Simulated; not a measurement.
Starting structure for the (10-12) surface of hcp Ti in its 1x1 cell, outermost plane spacing 0.57 Å in the ideal cut (one of several cuts of this face).

```xyz
14
Lattice="2.9386 0.0000 0.0000 0.0000 6.8952 0.0000 0.0000 0.0000 27.0000" Properties=species:S:1:pos:R:3 pbc="T T T"
Ti     1.4693     0.1583     8.0634
Ti     1.4693     2.9797     8.6357
Ti     0.0000     5.1748     9.7802
Ti     0.0000     1.1011    10.3525
Ti     1.4693     3.2962    11.4970
Ti     1.4693     6.1176    12.0693
Ti     0.0000     1.4176    13.2139
Ti     0.0000     4.2390    13.7861
Ti     1.4693     6.4342    14.9307
Ti     1.4693     2.3604    15.5030
Ti     0.0000     4.5556    16.6475
Ti     0.0000     0.4818    17.2198
Ti     1.4693     2.6770    18.3643
Ti     1.4693     5.4983    18.9366
```

Computed with PBE (plane waves to 420 eV, PAW).

Model: 14-atom slab, 10.9 Å thick at the start, 13x6x1 mesh, Fermi-Dirac 0.1 eV, dipole correction, all atoms relaxed; held to the start's symmetry, so lower structures may exist; no spin, no spin-orbit, no U.

Which atoms move most when this structure relaxes, how far, and what energy is gained?

the energy falls by 0.29 eV. Moves over a fifth of the largest (Å, atoms counted from 1):

```tsv
atom	Δx	Δy	Δz
Ti1	0.00	-0.30	0.21
Ti14	0.00	0.30	-0.21
Ti3	0.00	-0.11	0.09
Ti12	0.00	0.11	-0.09
Ti4	0.00	0.01	-0.09
Ti5	0.00	-0.08	0.04
Ti10	0.00	0.08	-0.04
Ti11	0.00	-0.01	0.09
```

Path of the relaxation:

| step | E − E_final (eV) | largest force component (eV/Å) |
|---|---|---|
| 1 | 0.285 | 0.769 |
| 2 | 0.079 | 0.331 |
| 4 | 0.016 | 0.111 |
| 5 | 0.002 | 0.070 |
| 6 | 0.000 | 0.014 |
| 7 | 0.000 | 0.014 |
